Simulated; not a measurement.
**Rb2MnF5: magnetic orders**

Start from Rb$_{2}$MnF$_{5}$ (space group P4/mmm, No. 123; a = 5.9989 Å, c = 4.1709 Å; ferromagnetic; a cell from a computed database, its experimental status unchecked).

Each order is relaxed in cell and atoms; arrows give the starting signs on the magnetic atoms.

Calculations: PBEsol/PAW, no SOC.

Notes on the quantities. energy relative to the base: σ→0; to 0.01 eV only: unlike meshes or grids.

```csv
change,band gap,volume per atom,energy relative to the base
base,0.13 eV,18.76 Å³,0.00 eV/atom
"↑↓ start, q = (0, 1/2, 0), 16 atoms",0.23 eV,18.76 Å³,0.00 eV/atom
non-magnetic,zero,17.95 Å³,+0.21 eV/atom
"↑↓ start, q = (0, 0, 1/2), 16 atoms",…,18.70 Å³,…
```

### Question
Complete the table.

### Answer

- ↑↓ start, q = (0, 0, 1/2), 16 atoms, band gap: 0.88 eV
- ↑↓ start, q = (0, 0, 1/2), 16 atoms, energy relative to the base: -0.01 eV/atom

The magnetic state is the one reached from the starting moments; the real material's order can differ, and small cells can't hold many antiferromagnetic ones. Whether these cells are dynamically stable was not tested. No Hubbard U is applied, and correlation can decide whether such a compound is a metal. A gap here joins edges of opposite spin (a spin-flip gap). Spin-polarised in the final run: ↑↓ start, q = (0, 1/2, 0), 16 atoms, base and ↑↓ start, q = (0, 0, 1/2), 16 atoms; the other runs are not. Rb2MnF5 has a high density of states at the Fermi level and may be magnetic at this level. A zero or small gap of Rb2MnF5 can be the functional's error rather than a property of the material.
